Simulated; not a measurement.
**Migration barriers: O vacancy in tetragonal SrTiO3, charge state +2**

Defect migration in tetragonal SrTiO3: O vacancy, charge state +2. Computed with PBE, PAW (plane waves to 420 eV).

Cell of 80 host sites held at the relaxed PBE lattice; one k-point at (0.250, 0.250, 0.250); Fermi-Dirac width 0.01 eV, spin-restricted; finite-size errors left in. No zero-point or tunnelling terms. The charge state is imposed; whether it is stable for some Fermi level was not computed. Forms of the defect that were not tried may lie lower.

Barriers: single points on a 2×2×2 k-point mesh shifted by half a step at the bands' geometries.

```json
[
 {"Route": "one O atom jumps into the vacancy from a nearby O site", "Start site over the lowest site run (eV)": "0.00", "Hop (Å)": "2.50", "Forward barrier (eV)": "0.45", "Backward barrier (eV)": "0.45", "Neighbours at the start": "Ti at 1.90, Ti at 2.11 Å", "Neighbours at the saddle": "Ti at 1.78 Å", "Saddle order": "inconclusive", "Forward, on the band's own sampling (eV)": "0.45"},
 {"Route": "one O atom jumps into the vacancy from a nearby O site", "Start site over the lowest site run (eV)": "0.16", "Hop (Å)": "2.40", "Forward barrier (eV)": "0.29", "Backward barrier (eV)": "0.45", "Neighbours at the start": "Ti at 1.93, Ti at 2.04 Å", "Neighbours at the saddle": "Ti at 1.76 Å", "Saddle order": "inconclusive", "Forward, on the band's own sampling (eV)": "0.31"}
]
```

Paths come from climbing-image nudged elastic band runs.  A band can be held on a symmetry element, so unchecked saddle points there may be too high.

The whole set of runs took around 9 core-hours (rough).
